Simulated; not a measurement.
Start of a relaxation of a bare RuAl wire along [100], square section, 13 atoms a period:

```
CELL_PARAMETERS angstrom
     17.00000     0.00000     0.00000
      0.00000    17.00000     0.00000
      0.00000     0.00000     3.00000
ATOMIC_POSITIONS crystal
  Ru 0.32353 0.32353 0.00000
  Ru 0.32353 0.50000 0.00000
  Ru 0.32353 0.67647 0.00000
  Al 0.41176 0.41176 0.50000
  Al 0.41176 0.58824 0.50000
  Ru 0.50000 0.32353 0.00000
  Ru 0.50000 0.50000 0.00000
  Ru 0.50000 0.67647 0.00000
  Al 0.58824 0.41176 0.50000
  Al 0.58824 0.58824 0.50000
  Ru 0.67647 0.32353 0.00000
  Ru 0.67647 0.50000 0.00000
  Ru 0.67647 0.67647 0.00000
```

Level of theory: PBE (plane waves to 420 eV, PAW). Mesh 1×1×20. No spin polarisation, so a magnetic state wasn't tested. Periodic along z alone, with about 11 Å of vacuum beside it. An idealised model, cut from the bulk lattice. Fermi–Dirac width 0.05 eV. Atoms and the period are free.

Q: What does it relax into, and how much energy is released?

A: The free energy falls by 2.271 eV a period.

```
CELL_PARAMETERS angstrom
     17.00000     0.00000     0.00000
      0.00000    17.00000     0.00000
      0.00000     0.00000     2.78042
ATOMIC_POSITIONS crystal
  Ru 0.33244 0.33244 0.00000
  Ru 0.32612 0.50000 0.00000
  Ru 0.33244 0.66756 0.00000
  Al 0.41391 0.41391 0.50000
  Al 0.41391 0.58609 0.50000
  Ru 0.50000 0.32612 0.00000
  Ru 0.50000 0.50000 0.00000
  Ru 0.50000 0.67388 0.00000
  Al 0.58609 0.41391 0.50000
  Al 0.58609 0.58609 0.50000
  Ru 0.66756 0.33244 0.00000
  Ru 0.67388 0.50000 0.00000
  Ru 0.66756 0.66756 0.00000
```
